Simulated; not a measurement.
A self-consistent single point of BaPdO3 (P1, 5 atoms in the cell) with the unnamed code.

Level of theory: LDA (PW92), PAW files made with PBE (plane waves; the unnamed code).

```
CELL_PARAMETERS angstrom
      4.12827     0.00000     0.00000
      0.00000     4.12827     0.00000
      0.00000     0.00000     4.12827
ATOMIC_POSITIONS crystal
  Ba 0.00895 0.00458 0.00261
  Pd 0.49565 0.49561 0.50016
  O  0.99885 0.49658 0.48956
  O  0.49857 0.00554 0.50410
  O  0.49798 0.49769 0.00358
```

Reference input (self-consistent single point, DFT, PBEsol, plane waves, PAW files made with PBE): kpoints.mp_grid.grid = 5 5 5; hamiltonian.xc = pbesol; hamiltonian.pseudopotentials = {kind: paw} (the program's default PAW files); scf.occupations.method = gaussian; scf.occupations.width = 0.1 eV. This run's input differs from it in these lines:

Unnamed-code input:
```diff
@@ -15,3 +15,3 @@
 hamiltonian:
-  xc: pbesol
+  xc: lda
   pseudopotentials: { paw: { folder: ./paw }, kind: paw }
```

Output (repeated stretches shortened):

```
SCF iter   1: F=—  HF=-14298.596335 eV  |F-HF|=—  |Δ(HF+E_count)|=         —  Δρ=1.95e-1  dr2=4.69e1  ethr=3.10e-3  ⟨swp⟩=9.9  Hψ=9943  notcnv=0
all-band conjugate gradients solve this SCF's bands
preconditioner: auto → Kerker (q_TF=auto, 2.542 Å⁻¹)
SCF iter   2: F=—  HF=-14292.671758 eV  |F-HF|=—  |Δ(HF+E_count)|=    5.92e0  Δρ=8.81e-2  dr2=1.18e1  ethr=3.10e-3  ⟨swp⟩=3.3  Hψ=4237  notcnv=0  defer=50
   [... lines left out ...]
SCF iter   7: F=—  HF=-14289.459441 eV  |F-HF|=—  |Δ(HF+E_count)|=   1.76e-4  Δρ=3.62e-4  dr2=7.29e-5  ethr=2.15e-6  ⟨swp⟩=2.3  Hψ=2303  notcnv=0  defer=32
SCF iter   8: F=—  HF=-14289.459427 eV  |F-HF|=—  |Δ(HF+E_count)|=   1.33e-5  Δρ=1.36e-4  dr2=9.85e-6  ethr=1.58e-7  ⟨swp⟩=2.5  Hψ=3138  notcnv=0  defer=32
SCF iter   9: F=—  HF=-14289.459426 eV  |F-HF|=—  |Δ(HF+E_count)|=   9.75e-7  Δρ=3.17e-5  dr2=6.43e-7  ethr=2.14e-8  ⟨swp⟩=1.0  Hψ=1732  notcnv=0  defer=32
SCF iter  10: F=-14289.459426 eV  HF=-14289.459426 eV  |F-HF|=2.49e-9  |Δ(HF+E_count)|=   3.12e-8  Δρ=4.39e-6  dr2=1.07e-8  ethr=2.17e-10  ⟨swp⟩=12.5  Hψ=9430  notcnv=0
SCF 1 converged in 10 iterations: F = -14289.459426 eV  dr2 = 1.07e-8
Free energy (F): -14289.459426 eV
Internal energy: -14289.412453 eV  (E = F + TS)
E sigma→0 (E₀):  -14289.435940 eV
Entropy (-TS):   -0.046973 eV (-9.395 meV/atom)
Fermi energy:    9.836551 eV
--- Forces (eV/Å), atoms counted from 1 ---
  atom   1  Ba    -0.12476177    -0.06610295    -0.01170840
  atom   2  Pd     0.20442353     0.33986962     0.10253707
  atom   3  O     -0.06819330     0.05588515     0.07767361
  atom   4  O     -0.00707548    -0.38069525     0.01884655
  atom   5  O     -0.00440145     0.05104213    -0.18735225
--- Stress (GPa, compression-positive) ---
      -12.953129       0.039267      -0.002698
        0.039267     -12.779502       0.021182
       -0.002698       0.021182     -12.930860
  P = ⅓ Tr σ = -12.8878 GPa (-128.878 kbar)
  The stress holds the Pulay correction. Without it, at fixed plane waves, as pw.x and ABINIT print it: P = -13.3662 GPa
```

The run converged in 10 iterations. Against the reference run the pressure goes from -8.34 to -12.89 GPa and the largest force goes from 0.432 to 0.410 eV/Å.

The starting cell comes from a database of computed structures (which also holds hypothetical and non-ambient phases and stackings), without a prior relaxation at this level. Its atoms were displaced at random from the sites of space group no. 221. Spin polarisation is off. With a pressure of about -13 GPa the cell is away from its equilibrium volume at this level. The unnamed code's pressure includes its estimate of the finite-basis (Pulay) stress.
